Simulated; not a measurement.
**Pressure series in VBiO4**

Consider VBiO4 (space group I4_1/a, No. 88).

```xyz
12
Lattice="-2.5830 2.5830 5.8897 2.5830 -2.5830 5.8897 2.5830 2.5830 -5.8897" Properties=species:S:1:pos:R:3 pbc="T T T"
Bi     0.0000     2.5830     2.9449
Bi     0.0000     0.0000     0.0000
V      2.5830     0.0000     2.9449
V      0.0000     0.0000     5.8897
O      3.2979    -1.2870     3.8647
O      1.8681     1.2870     3.8647
O      1.2870     0.7149     6.8096
O      1.2960     1.8681     0.9198
O     -0.7149     1.2870     4.9699
O      3.2979     1.2960    -0.9198
O      1.2960    -0.7149     2.0250
O      3.8701     0.7149     2.0250
```

Cell and atoms are relaxed at each pressure.

All numbers come from PBE (PAW; 420 eV plane waves; without spin-orbit coupling), earlier PAW set.

```json
[
 {"variant": "base", "band gap": "2.26 eV", "smallest direct gap": "2.29 eV", "gap character": "indirect, Γ–X (71 % along) → N"},
 {"variant": "pressure −2 GPa", "band gap": "2.30 eV", "smallest direct gap": "2.32 eV", "gap character": "indirect, k = (0.143, -0.143, -0.286) in the run's primitive reciprocal basis → N"},
 {"variant": "pressure −1 GPa", "band gap": "2.28 eV", "smallest direct gap": "2.30 eV", "gap character": "indirect, Γ–X (71 % along) → N"},
 {"variant": "pressure 0.9 GPa", "band gap": "2.23 eV", "smallest direct gap": "2.27 eV", "gap character": "indirect, Γ–X (71 % along) → N"},
 {"variant": "pressure 2.1 GPa", "band gap": "2.21 eV", "smallest direct gap": "2.25 eV", "gap character": "indirect, Γ–X (71 % along) → N"},
 {"variant": "pressure 4.5 GPa", "band gap": "2.15 eV", "smallest direct gap": "2.21 eV", "gap character": "indirect, Γ–X (71 % along) → N"},
 {"variant": "pressure 9 GPa", "band gap": "2.05 eV", "smallest direct gap": "2.14 eV", "gap character": "indirect, Γ–X (71 % along) → N"}
]
```

Spin-orbit coupling, missing from the scalar runs, can matter with Bi. Load acts through the strain it causes; cell and atoms are relaxed under it. Whether these cells are dynamically stable was not tested. Competing high-pressure phases were not computed. Starting moments died away, wholly or in part, for the base; another magnetic solution may exist. The final runs are not spin-polarised.
